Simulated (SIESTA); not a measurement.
Worked example: self-consistent single point of a sheet of PtS₂ (3 atoms in the cell) in SIESTA.

Method of the run: GGA PBE, numerical atomic orbitals DZP, PseudoDojo PBE standard norm-conserving potentials (rewritten from UPF to PSML) (SIESTA 5.4.2).

The change in words: lattice scaled in the plane by 0.98. Reference geometry:
```xyz
3
Lattice="3.4347 0.0000 0.0000 -1.7174 2.9746 0.0000 0.0000 0.0000 16.7926" Properties=species:S:1:pos:R:3 pbc="T T T"
Pt    -0.0552    -0.0018     8.3937
S      0.0291     1.9580     9.7704
S      1.7434     1.0184     7.0249
```

Reference input (self-consistent single point, DFT, GGA PBE, numerical atomic orbitals DZP, PseudoDojo PBE standard norm-conserving potentials (rewritten from UPF to PSML)): XC.functional = GGA; XC.authors = PBE; potentials = PseudoDojo PBE standard; PAO.BasisSize = DZP; PAO.EnergyShift = 0.005 Ry; MeshCutoff = 300 Ry; kgrid.MonkhorstPack = 8 8 1; OccupationFunction = MP; OccupationMPOrder = 0; ElectronicTemperature = 0.272 eV; MaxSCFIterations = 150; SCF.Mixer.Method = Broyden. This run's input differs from it in these lines:

```diff
@@ -12,4 +12,4 @@
 %block LatticeVectors
-     3.434741000    0.000000000    0.000000000
-    -1.717371000    2.974573000    0.000000000
+     3.366046000    0.000000000    0.000000000
+    -1.683024000    2.915082000    0.000000000
      0.000000000    0.000000000   16.792624000
@@ -18,5 +18,5 @@
 %block AtomicCoordinatesAndAtomicSpecies
-    -0.055167092   -0.001799617    8.393725936  1
-     0.029133144    1.958012677    9.770351666  2
-     1.743403948    1.018359939    7.024858398  2
+    -0.054063747   -0.001763625    8.393725936  1
+     0.028550144    1.918852726    9.770351666  2
+     1.708535603    0.997992898    7.024858398  2
 %endblock AtomicCoordinatesAndAtomicSpecies
```

Output (repeated stretches shortened):

```
        iscf     Eharris(eV)        E_KS(eV)     FreeEng(eV)     dDmax    Ef(eV) dHmax(eV)
   scf:    1    -4090.710627    -4134.865103    -4134.865216  0.809398 -2.182164 29.824749
   scf:    2    -4155.568799    -4151.377425    -4151.377464  0.598415 -4.611575  1.306360
   scf:    3    -4151.611221    -4151.510262    -4151.510343  0.069612 -4.573624  0.664271
   scf:    4    -4151.558926    -4151.551276    -4151.551399  0.058091 -4.534861  0.546042
   scf:    5    -4151.572978    -4151.568411    -4151.568551  0.021762 -4.531070  0.142332
   [... 2 lines left out ...]
   scf:    8    -4151.570665    -4151.570653    -4151.570792  0.000904 -4.583074  0.007423
   scf:    9    -4151.570660    -4151.570657    -4151.570796  0.000645 -4.581040  0.002051
   scf:   10    -4151.570657    -4151.570657    -4151.570796  0.000168 -4.580492  0.000605
   scf:   11    -4151.570657    -4151.570657    -4151.570797  0.000029 -4.580366  0.000318
SCF Convergence by DM+H criterion
max |DM_out - DM_in|         :     0.0000288575
max |H_out - H_in|      (eV) :     0.0003175786
SCF cycle converged after 11 iterations

Using DM_out to compute the final energy and forces

siesta: E_KS(eV) =            -4151.5707

siesta: E_KS - E_eggbox =     -4151.5707

siesta: Atomic forces (eV/Ang):
     1    1.571013    0.063405    0.067774
     2   -0.797716    0.175850    0.220380
     3   -0.774726   -0.238985   -0.289043
   Tot   -0.001429    0.000269   -0.000889
   Max    1.571013
   Res    0.661093    sqrt( Sum f_i^2 / 3N )
   Max    1.571013    constrained

Stress tensor Voigt[x,y,z,yz,xz,xy] (kbar):      -44.24      -51.76       -6.84       -5.55        0.37       -0.15
(Free)E + p*V (eV/cell)    -4148.0453
Target enthalpy (eV/cell)    -4151.5708

   [... lines left out ...]
siesta: FreeEng =     -4151.570797
siesta: Cell volume =        164.774266 Ang**3
siesta:          34.28015549         36.33167345  kBar
   [... lines left out ...]
              0.043   0.042   0.037   0.041   0.043

mulliken: Qtot =       30.000

Mulliken Atomic Populations:
Atom #   charge [q] valence [e]  Species
     1    -0.043256   18.043256  Pt
     2     0.022421    5.977579  S
     3     0.020835    5.979165  S
 Total     0.000000

siesta: Electric dipole (a.u.)  =   -0.000000   -0.000000   -0.000856
siesta: Electric dipole (Debye) =   -0.000000   -0.000000   -0.002176
```

The run converged in 11 iterations. Against the reference run the free energy rises by 48.5 meV/atom, the largest force goes from 1.406 to 1.574 eV/Å and the gap on the mesh goes from 1.277 to 1.201 eV.

The starting cell was generated: these elements placed on a structure prototype, without a prior relaxation; it need not be a known phase or ordering of this composition. Its atoms were displaced at random. For this run, on top of that: lattice scaled in the plane by 0.98. Spin-orbit coupling is off. Values carry the incompleteness of an atom-centred basis. Forces in this geometry exceed 1 eV/Å.
